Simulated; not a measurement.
Base system: BeSe in the zinc blende structure (space group F-43m, No. 216; a = 5.1776 Å).

Structures relaxed with PBE/PAW, no spin-orbit coupling.

Base:

Simulated powder pattern, Cu Kα1, λ = 1.54056 Å (kinematic, ideal powder, no thermal factors, no anomalous dispersion; the 10 strongest lines at most, above 2 %, up to 2θ = 90°):

| 2θ (°) | I/Imax (%) | hkl |
|---|---|---|
| 29.87 | 100 | (111) |
| 34.62 | 42 | (200) |
| 49.77 | 40 | (220) |
| 59.13 | 42 | (311) |
| 62.04 | 10 | (222) |
| 73.04 | 6.4 | (400) |
| 80.85 | 17 | (331) |
| 83.42 | 13 | (420) |

After one change:

Simulated powder pattern, Cu Kα1, λ = 1.54056 Å (kinematic, ideal powder, no thermal factors, no anomalous dispersion; the 10 strongest lines at most, above 2 %, up to 2θ = 90°):

```
2θ (°)  I/Imax (%)
------  ----------
30.65          100
35.54           42
51.14           40
60.81           41
63.82           10
75.23          6.3
83.38           17
86.06           13
```

### Question
Name the change that was made.
A) isotropic strain +0.50 %
B) isotropic strain −2.50 %
C) isotropic strain +2.00 %
D) isotropic strain −3.00 %

### Answer
B, isotropic strain −2.50 %. Its volume per atom is 16.08 Å³ against 17.35 Å³, and its space group is F-43m (No. 216).

No phonon test of stability was made.
